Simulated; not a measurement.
# The (0001) surface of wurtzite AlN, Al-terminated, 2x2 with 3 H on 4 top atoms (bottom of the slab: 3 H on 4 bottom sites)

All values below come from r2SCAN, at the PBE geometry (plane waves to 500 eV, PAW).

Model: 46-atom slab, 13.3 Å thick at the start with caps and adatoms (thin: gaps and levels are the slab's own), 4x4x1 mesh, Fermi-Dirac 0.025 eV, dipole correction, single point; on the structure that PBE left under its start's symmetry; no spin, no spin-orbit, no U.

* **gap of the slab on its k-mesh**: 2.46 eV
* **highest filled level below the top vacuum level**: 8.14 eV
* **cost**: about 2.6 core-minutes (a rough figure)
